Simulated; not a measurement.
# Cs2AgBiBr6, response to strain

Start from Cs$_{2}$AgBiBr$_{6}$ (space group Fm-3m, No. 225).

```yaml
crystal:
  lattice:
    - [0.00000, 5.49816, 5.49816]
    - [5.49816, 0.00000, 5.49816]
    - [5.49816, 5.49816, 0.00000]
  atoms:
    - { symbol: Bi, position: [0.00000, 0.00000, 0.00000] }
    - { symbol: Ag, position: [0.50000, 0.50000, 0.50000] }
    - { symbol: Cs, position: [0.25000, 0.25000, 0.25000] }
    - { symbol: Cs, position: [0.75000, 0.75000, 0.75000] }
    - { symbol: Br, position: [0.25545, 0.74455, 0.25545] }
    - { symbol: Br, position: [0.25545, 0.74455, 0.74455] }
    - { symbol: Br, position: [0.74455, 0.25545, 0.74455] }
    - { symbol: Br, position: [0.74455, 0.25545, 0.25545] }
    - { symbol: Br, position: [0.25545, 0.25545, 0.74455] }
    - { symbol: Br, position: [0.74455, 0.74455, 0.25545] }
```

Cartesian axes are those of the cell as printed.

Strains are applied to the cell and any free atomic positions relax; under biaxial strain the out-of-plane vector relaxes too.

Level of theory: LDA (PAW, without spin-orbit coupling).

| biaxial strain, plane normal [111], relaxed out of plane (%) | out-of-plane strain (%) |
|---|---|
| 0 | 0.00 |
| 0.63 | ? |
| 1.25 | -1.62 |
| 1.88 | -2.39 |
| 2.5 | -3.13 |

Fit ε⊥ = −νε + γε² (strains in %) to the rows shown and predict the withheld row.

Least squares on the printed values gives ν = 1.34 (the biaxial Poisson response) and γ = 0.034 (largest residual 0.00 %); this predicts -0.83 %, and the run gives -0.83 %, in agreement.

No phonon test of stability was made.
